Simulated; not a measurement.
Gap of a one-dimensional BaTiO3 body, 20 atoms a period at several levels, all on one geometry.

```
CELL_PARAMETERS angstrom
     17.00000     0.00000     0.00000
      0.00000    17.00000     0.00000
      0.00000     0.00000     3.86080
ATOMIC_POSITIONS crystal
  Ba 0.33120 0.33120 0.99024
  Ti 0.43629 0.43629 0.49029
  O  0.43821 0.43821 0.99036
  O  0.32132 0.43449 0.49041
  O  0.43449 0.32132 0.49041
  Ba 0.31870 0.57075 0.99035
  Ti 0.43564 0.66831 0.49048
  O  0.44338 0.67848 0.99012
  O  0.32980 0.66865 0.49017
  O  0.43875 0.55714 0.49028
  Ba 0.57075 0.31870 0.99035
  Ti 0.66831 0.43564 0.49048
  O  0.67848 0.44338 0.99012
  O  0.55714 0.43875 0.49028
  O  0.66865 0.32980 0.49017
  Ba 0.56232 0.56232 0.99049
  Ti 0.66976 0.66976 0.49146
  O  0.69110 0.69110 0.98647
  O  0.56422 0.67678 0.48954
  O  0.67678 0.56422 0.48954
```

Levels: PBE (plane waves to 420 eV, PAW); PBE with spin-orbit coupling; r2SCAN (plane waves to 500 eV, PAW). Unmarked values and the geometry are of the first. Mesh 1×1×8. No spin polarisation, so a magnetic state wasn't tested. It repeats along c; a and b span vacuum. A hypothetical model. It keeps the symmetry and period of its start, so it need not be a minimum against all distortions.

```tsv
level	gap (eV)
PBE	1.66
PBE+SOC	1.66
r2SCAN	___
```

**Question.** Complete the blanks.

**Answer.** 
- r2SCAN, gap (eV): 2.19
